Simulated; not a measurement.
Starting structure for a constructed model of the (111) surface of silicon, (√3x√3)R30° Bi adatom at H3 (bottom of the slab: 3 H on 3 bottom sites).

```xyz
28
Lattice="5.8018 3.3497 0.0000 -5.8018 3.3497 0.0000 0.0000 0.0000 29.5000" Properties=species:S:1:pos:R:3 pbc="T T T"
Si     0.0000     0.0000     9.6082
Si    -1.9339     3.3497     9.6082
Si     1.9339     3.3497     9.6082
Si    -3.8679     2.2331    10.3977
Si     0.0000     2.2331    10.3977
Si     3.8679     2.2331    10.3977
Si    -3.8679     2.2331    12.7663
Si     0.0000     2.2331    12.7663
Si     3.8679     2.2331    12.7663
Si    -1.9339     1.1166    13.5558
Si     1.9339     1.1166    13.5558
Si     0.0000     4.4662    13.5558
Si    -1.9339     1.1166    15.9244
Si     1.9339     1.1166    15.9244
Si     0.0000     4.4662    15.9244
Si     0.0000     0.0000    16.7139
Si    -1.9339     3.3497    16.7139
Si     1.9339     3.3497    16.7139
Si     0.0000     0.0000    19.0825
Si    -1.9339     3.3497    19.0825
Si     1.9339     3.3497    19.0825
Si    -3.8679     2.2331    19.8720
Si     0.0000     2.2331    19.8720
Si     3.8679     2.2331    19.8720
H      0.0000     0.0000     8.1282
H     -1.9339     3.3497     8.1282
H      1.9339     3.3497     8.1282
Bi    -1.9339     1.1166    21.3718
```

The numbers are results of PBE (plane waves to 420 eV, PAW), not measurements.

Slab: 28 atoms, 13.2 Å thick at the start with caps and adatoms (thin: gaps and levels are the slab's own); k 5x5x1, smearing 0.025 eV, dipole-corrected; 6 atoms held, the rest relaxed; start symmetry kept, larger cells not searched; no spin, no spin-orbit, no U. Held atoms (counted from 1): 1, 2, 3, 4, 5, 6.

### Question
Which atoms move most when this structure relaxes, how far, and what energy is gained?

### Answer
the energy falls by 1.00 eV. In PBE it lies 0.16 eV a 1x1 cell over the lowest computed structure of the same composition ((√3x√3)R30° Bi adatom at T4). Moves over a fifth of the largest (Å, atoms counted from 1):

| atom | Δx | Δy | Δz |
|---|---|---|---|
| Bi28 | 0.00 | 0.00 | 0.52 |
| Si22 | 0.13 | -0.08 | 0.02 |
| Si23 | -0.13 | -0.08 | 0.02 |
| Si24 | 0.00 | 0.15 | 0.02 |

Path of the relaxation:

```tsv
step	E − E_final (eV)	largest force component (eV/Å)
1	0.997	2.684
2	0.453	1.788
3	0.084	0.435
4	0.007	0.102
5	0.001	0.078
6	0.000	0.045
7	0.000	0.002
8	0.000	0.002
```
